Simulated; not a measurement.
Base system: CuI in the zinc blende structure (space group F-43m, No. 216; a = 5.939 Å).

Level of theory: PBEsol (plane waves to 420 eV, PAW, no spin-orbit coupling), earlier PAW set.

Before the change:

| Quantity | Value |
|---|---|
| Width of the top valence band | 1.74 eV |
| Band gap | 1.17 eV |
| Lattice parameter a | 5.939 Å |
| Electron mass | 0.14 mₑ (at Γ) |

One thing is altered: full substitution Cu → Ag; the structure is relaxed again.

Tabulated Pauling electronegativity and covalent radius: Cu 1.90, 1.32 Å; Ag 1.93, 1.45 Å.

**Question.** What does the calculation give for the width of the top valence band, band gap, lattice parameter a and electron mass after the change?

**Answer.** The width of the top valence band increases by 0.13 eV (1.74 eV → 1.87 eV); the band gap goes up by 0.024 eV to 1.20 eV; the lattice parameter a goes up by 0.511 Å (5.939 Å → 6.450 Å); the electron mass (principal values) changes from 0.14 mₑ (at Γ) to 0.15 mₑ (at Γ).

Spin-orbit coupling, missing from the scalar runs, can matter with I. Effective masses come from finite differences of ±0.01 Å⁻¹. One number stands for values within 4 % of each other. Stability against distortions was not tested. The final runs are not spin-polarised.

The program is a first-principles code.
